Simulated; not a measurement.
BeSe under load (space group Imm2), PBEsol with spin-orbit coupling, rigid bands. Condition of this run: uniaxial stress along [110] of 2 GPa (compression positive) (the target of the relaxation). Band gap 2.23 eV, N_c = 1.27e19 cm⁻³ and N_v = 9.99e18 cm⁻³ at 300 K, conductivity masses along x (a = (-0.02, 2.55, 2.58) Å; b = (2.55, -0.02, 2.58) Å; c = (2.53, 2.53, 0.00) Å) of 0.404 mₑ (electrons) and 0.444 mₑ (holes). Take k_BT = 0.02585 eV.

**Question.** Find the intrinsic carrier density and the intrinsic Fermi level.

**Answer.** n_i = √(N_c N_v) exp(−E_g/2k_BT) = 1.13e19 × exp(−43.13) = 2.1e0 cm⁻³. The level lies (k_BT/2) ln(N_v/N_c) = -3 meV from mid-gap (positive towards the conduction band). Each 0.1 eV added to the gap lowers n_i by a factor of 6.9.

**Question.** What thermal injection velocity √(2k_BT/πm) limits a ballistic channel along the direction named?

**Answer.** 8.46e6 cm/s for electrons and 8.07e6 cm/s for holes, a ratio of √(m_h/m_e) = 1.05, for dilute carriers.

**Question.** A film of it is 2 nm thick, with its normal along the direction named. Estimate the confinement energies in an infinite well.

**Answer.** ħ²π²/(2m t²) = 0.376 eV·nm²/(m/mₑ × t²) gives 233 meV for electrons and 212 meV for holes, so the gap would widen to about 2.67 eV. Finite barriers and nonparabolic bands lower this, and with several valleys or bands the heaviest mass along the normal sets the lowest level, not this average.

Rigid bands with the computed gap; masses take one relaxation time for all states.
